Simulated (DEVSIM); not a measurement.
System: Cr/Ta2O5/p-InP capacitor, at 300 K.

| layer (left to right) | material | thickness (nm) | Na (cm⁻³) |
|---|---|---|---|
| 1 | Ta2O5 | 7.60 | - |
| 2 | InP | 490 | 1.6e18 |

Metal gate on the left, work function 4.5 eV. Fixed charge at the semiconductor interface 4.5e11 cm⁻² (in units of +e); no interface traps.

The device is made up for the run: typed textbook-type constants, with dimensions and the other settings drawn at random. Values at 300 K.

```
parameter      Ta2O5     InP
-------------  -----  ------
gap (eV)         4.4   1.344
affinity (eV)    3.3    4.38
permittivity      24    12.5
Nc (cm⁻³)          -  5.7e17
Nv (cm⁻³)          -  1.1e19
```

Model (solved in DEVSIM): 1D Poisson equation in equilibrium, Boltzmann statistics, complete ionisation; no quantum confinement or tunnelling. Metal contacts follow the ideal Schottky-Mott rule: no Fermi-level pinning, no interface dipoles.

**Question.** Give the band bending (positive: bands bend down) and minority sheet density.

**Answer.** 
```tsv
Vg (V)	ψs (V)	minority carriers (cm⁻²)
-1.3	-0.039	< 1e8
-1	0.118	< 1e8
-0.7	0.347	< 1e8
-0.4	0.596	< 1e8
-0.1	0.854	< 1e8
0.2	1.118	< 1e8
```
